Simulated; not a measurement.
Registries of Hf-slab on WSe2 (WSe2 trigonal-prismatic (1H); layers strained to one cell); energies are over the lowest registry tried, which need not be among these:

A. antiparallel, shifted by (2/3,1/3), started at 2.9 Å; facing Hf over W, second Hf layer over the empty centres of the WSe2 hexagons
B. parallel, no shift, started at 2.9 Å; facing Hf over W, second Hf layer over Se
C. parallel, shifted by (2/3,1/3), started at 2.9 Å; facing Hf over the empty centres of the WSe2 hexagons, second Hf layer over W

Methods: PBE+D3(BJ) (plane waves to 420 eV, PAW); PBE (plane waves to 420 eV, PAW); r2SCAN (plane waves to 500 eV, PAW). Geometries and values that name no level are of the first. Scalar-relativistic, without spin–orbit coupling; with elements this heavy it can move edges by tenths of an eV. A dipole correction is on.

Task: Order them by energy over the lowest registry, lowest first.

Result: B (0.0 meV/Å²), A (7.7 meV/Å²), C (43.1 meV/Å²)
